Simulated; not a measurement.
# InSb in the rock salt structure (space group Fm-3m, No. 225)

```
CELL_PARAMETERS angstrom
      0.00000     3.04400     3.04400
      3.04400     0.00000     3.04400
      3.04400     3.04400     0.00000
ATOMIC_POSITIONS crystal
  Sb 0.00000 0.00000 0.00000
  In 0.50000 0.50000 0.50000
```

The values are results of r2SCAN/PAW, without spin-orbit coupling, not measurements. k-mesh 13×13×13 (Γ-centred); smearing 0.05 eV (Fermi–Dirac).

* **Volume per atom**: 28.21 Å³
* **Density**: 6.96 g/cm³
* **Band gap**: zero
* **Total energy**: -6055.522 eV/atom (σ→0; compares only within this code and set-up)

Each relaxation kept the symmetry of its starting cell; stability was not tested.
